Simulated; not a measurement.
Bader charge (e) of the atoms of the slab's upper half, from the top down, for a constructed model of the (0001) surface of hcp Os, a layer of Re in place of the second plane (bottom of the slab: a bare face, its two planes held).

The numbers are results of PBE (plane waves to 420 eV, PAW), not measurements.

Slab: 6 atoms, 11.0 Å thick at the start; k 16x16x1, smearing 0.1 eV, dipole-corrected; 2 atoms held, the rest relaxed; held to the start's symmetry, so lower structures may exist; no spin, no spin-orbit, no U. It is one candidate, not shown to be the stable structure of the face.

Question: The atoms and their depths (Å) are Os6 0.00, Re5 2.08, Os4 4.30. Give the Bader charge (e) of each.

Answer: Os6 -0.23, Re5 0.37, Os4 -0.15.
